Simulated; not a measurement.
An input for Hf-slab alone, frozen as in the stack:

Input:
```yaml
crystal:
  lattice:
    - [3.153981838, 0.0, 0.0]
    - [-1.576990919, 2.731428395, 0.0]
    - [0.0, 0.0, 31.52]
  atoms:
    - { symbol: Hf, position: [0.333333333, 0.666666667, 0.46263113] }
    - { symbol: Hf, position: [0.0, 0.0, 0.540824342] }
    - { symbol: Hf, position: [0.333333333, 0.666666667, 0.623463042] }
    - { symbol: Hf, position: [0.0, 0.0, 0.69897978] }
  symmetry: { detect: true }
basis:
  ecutwfc: 420
  ecutrho_ratio: 4
  xc_grid: 2
kpoints:
  mp_grid: { grid: [15, 15, 1] }
hamiltonian:
  xc: pbe
  dispersion: d3bj
  pseudopotentials: { kind: paw }
scf:
  n_extra_bands: 21
  occupations: { method: fermi_dirac, width: 0.05 }
output:
  forces: true
  eigenvalues: true
efield:
  axis: 3
  dipole_correction: true
```

Calculation: PBE+D3(BJ) (plane waves to 420 eV, PAW). No spin–orbit coupling. Its k-point mesh 15×15×1, Fermi–Dirac width 0.05 eV. A dipole correction is on.

Task: Write the closing report of this run, without the band table and long remarks, to eight decimals at most.

Result: 
```
SCF converged after 10 iterations
Free energy (F): -62884.896289 eV
Harris-Foulkes:  -62884.896289 eV  (|F-HF|=4.10e-9)
Internal energy: -62884.845988 eV  (E = F + TS)
E sigma→0 (E₀):  -62884.871139 eV
Entropy (-TS):   -0.050301 eV (-12.575 meV/atom)
Fermi energy:    3.663250 eV
Dipole field:    D = 0.001493 V/Å  (p = 0.002241 e·Å, saw-weighted, corrected)
Work function:   Φ+ = 4.3874 eV   Φ− = 4.4345 eV
Levels:          The Fermi level and band energies are counted from a zero that moves with the ramp; work functions are not
--- Per-component energies (eV) ---
  E_band       = -1539.437696
  E_kinetic    = 1698.860373
  E_local      = -304838.796805  (includes V_loc(G=0)·N_el)
  E_nonlocal   = -4977.045892
  E_hartree    = 150978.038982
  E_xc         = -1200.056462
  E_vxc        = -1064.098497  (∫ρ·V_xc dr)
  E_paw        = -27711.945446  (= ΣΔE_a)
  E_vpaw       = 5685.565615  (= ΣTr[D̂ρ^β])
  E_aug_tail   = -0.000005  (compensation charges beyond the density's cutoff)
  E_efield     = 0.000002  (sawtooth field / dipole correction)
  E_vefield    = -0.003272  (∫n·V_field dr)
  E_ewald      = 123167.458062
  E_disp       = -1.358796  (pairwise vdW)
  E_smearing   = -0.050301  (= −TS)
  E_closure    = 0.000000  (closes the sum)
  Σ components = -62884.896289   (vs F -62884.896289, Δ=0.00e0)
--- Forces (eV/Å), atoms counted from 1 ---
  atom   1  Hf     0.00000000    0.00000000     0.42755065
  atom   2  Hf     0.00000000     0.00000000    -0.49581041
  atom   3  Hf     0.00000000    0.00000000     0.06510604
  atom   4  Hf     0.00000000     0.00000000     0.00320525
  max |Σ_I F_I| component: 5.15e-5 eV/Å
```

Cost: very roughly 40 core-seconds.
